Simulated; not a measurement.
Start of a relaxation of (Ga,In)As alloy cell Ga5In3As8 (zinc blende start), prepared with a machine-learned potential:

```
CELL_PARAMETERS angstrom
     -0.00058     5.92818     5.92818
      5.92760     0.00000     5.92760
      5.92760     5.92760     0.00000
ATOMIC_POSITIONS crystal
  Ga 0.00297 0.99992 0.99719
  Ga 0.00297 0.99992 0.49992
  Ga 0.00601 0.49800 0.99800
  Ga 0.00297 0.49719 0.49992
  In 0.49548 0.00424 0.00014
  Ga 0.49379 0.00207 0.50207
  In 0.49548 0.50014 0.00014
  In 0.49548 0.50014 0.50424
  As 0.10785 0.13052 0.13082
  As 0.12548 0.12484 0.62484
  As 0.10785 0.63081 0.13081
  As 0.10785 0.63081 0.63052
  As 0.63719 0.11300 0.13681
  As 0.63719 0.11300 0.61300
  As 0.64421 0.61860 0.11860
  As 0.63719 0.63681 0.61300
```

These are PBE (plane waves to 420 eV, PAW) values and carry that method's errors. No spin–orbit coupling. Its k-point mesh 4×4×4, Fermi–Dirac width 0.01 eV.

Held fixed: nothing of the cell; free forces relaxed under 0.03 eV/Å.

Problem. What does it relax into, and how much energy is released?

Solution. The energy falls by 0.061 eV, and the end has space group R3m, which the start had and the run cannot lower.

```
CELL_PARAMETERS angstrom
     -0.00514     5.92177     5.92177
      5.91663     0.00000     5.91663
      5.91663     5.91663     0.00000
ATOMIC_POSITIONS crystal
  Ga 0.99959 0.99978 0.00085
  Ga 0.99959 0.99978 0.49978
  Ga 0.00122 0.49959 0.99959
  Ga 0.99959 0.50085 0.49978
  In 0.49916 0.00114 0.99985
  Ga 0.49941 0.00020 0.50020
  In 0.49916 0.49985 0.99985
  In 0.49916 0.49985 0.50114
  As 0.11125 0.12967 0.12954
  As 0.12462 0.12513 0.62513
  As 0.11125 0.62954 0.12954
  As 0.11125 0.62954 0.62967
  As 0.63457 0.11518 0.13506
  As 0.63457 0.11518 0.61518
  As 0.64107 0.61964 0.11964
  As 0.63457 0.63506 0.61518
```
